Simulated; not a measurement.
zinc blende BeTe, (111) cell, strained to GaAs (held in plane at the lattice of GaAs): strain +1.45 and +1.45 % in plane, -0.57 % along the normal after relaxing.

```yaml
crystal:
  lattice:
    - [4.06308, 0.00000, 0.00000]
    - [-2.03154, 3.51873, 0.00000]
    - [0.00000, 0.00000, 9.75433]
  atoms:
    - { symbol: Be, position: [0.00000, 0.00000, 0.99922] }
    - { symbol: Te, position: [0.00000, 0.00000, 0.25078] }
    - { symbol: Be, position: [0.33333, 0.66667, 0.33256] }
    - { symbol: Te, position: [0.33333, 0.66667, 0.58411] }
    - { symbol: Be, position: [0.66667, 0.33333, 0.66589] }
    - { symbol: Te, position: [0.66667, 0.33333, 0.91744] }
```

Values marked by level come from PBE (plane waves to 420 eV, PAW); r2SCAN (plane waves to 500 eV, PAW); PBE with spin-orbit coupling (plane waves to 420 eV, PAW); HSE06 (plane waves to 420 eV, PAW); HSE06 with spin-orbit coupling (plane waves to 420 eV, PAW). Geometries and values that name no level are of the first. Values not marked SOC have no spin–orbit coupling. Its k-point mesh 9×9×3, Fermi–Dirac width 0.01 eV. HSE06 ran on meshes of its own (6×6×2); its edges and gaps are taken over the mesh and over extra points off it, mostly where PBE has its edges.

All levels ran on one geometry.

```tsv
level	mesh	gap (eV)	valence edge over the mean potential (eV)	conduction edge (eV)
PBE	9×9×3	1.98	0.86	2.84
r2SCAN	9×9×3	2.33	0.70	3.03
HSE06	6×6×2	2.65	0.41	3.06
PBE+SOC	9×9×3	1.73	1.12	2.84
HSE06+SOC	6×6×2	2.38	0.69	3.07
```
